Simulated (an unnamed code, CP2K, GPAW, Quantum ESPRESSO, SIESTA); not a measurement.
**HgS (F-43m, 2 atoms in the cell) computed with different codes at matched settings**

Self-consistent single point.

```yaml
crystal:
  lattice:
    - [0.00000, 2.96580, 2.96580]
    - [2.96580, 0.00000, 2.96580]
    - [2.96580, 2.96580, 0.00000]
  atoms:
    - { symbol: Hg, position: [0.00000, 0.00000, 0.00000] }
    - { symbol: S, position: [0.25000, 0.25000, 0.25000] }
```

Shared settings, as the unnamed code writes them: kpoints.mp_grid.grid = 8 8 8; scf.occupations.method = fermi_dirac; scf.occupations.width = 0.1 eV. Potentials and cutoffs stand in the table.

| code | model | pressure (GPa) | cutoff |
|---|---|---|---|
| CP2K | PBEsol, GPW, DZVP-MOLOPT-SR-GTH basis, GTH-PBE potentials (GTH_POTENTIALS) | -0.45 | grid 500 Ry |
| GPAW | PBEsol, GPAW PAW datasets PBEsol (made by gpaw-setup) | -1.09 | 600 eV |
| Quantum ESPRESSO | PBEsol, PSlibrary ultrasoft (PBE) pseudopotentials | -1.34 | 50 Ry |
| SIESTA | GGA PBEsol, numerical atomic orbitals DZP, PseudoDojo PBEsol standard norm-conserving potentials (rewritten from UPF to PSML) | -2.17 | grid 350 Ry |
| unnamed code | PBEsol, PAW files made with PBE | -1.61 | default |

No clean gap comes from CP2K, GPAW, Quantum ESPRESSO, SIESTA and the unnamed code: levels at the Fermi energy touch, overlap or are partly filled at this smearing.

On the unnamed code's run: spin-orbit coupling is off.

The spread over the programs that give each value: pressure within 1.72 GPa.

CP2K and SIESTA use small atom-centred bases, whose incompleteness enters pressures, forces and empty levels differently from a plane-wave cutoff. The unnamed code's pressure is given at a fixed set of plane waves, as the other plane-wave codes print theirs; with its correction for the finite basis it is -1.58 GPa.

The starting cell comes from a database of computed structures (which also holds hypothetical and non-ambient phases and stackings), without a prior relaxation at this level. Its lattice was rescaled by a random factor within 2.5 % of one.

Left out of this page: ABINIT (with a known weakness of the program); Elk and FLEUR (not drawn, or without a comparable value).

Keys are those of the unnamed code.
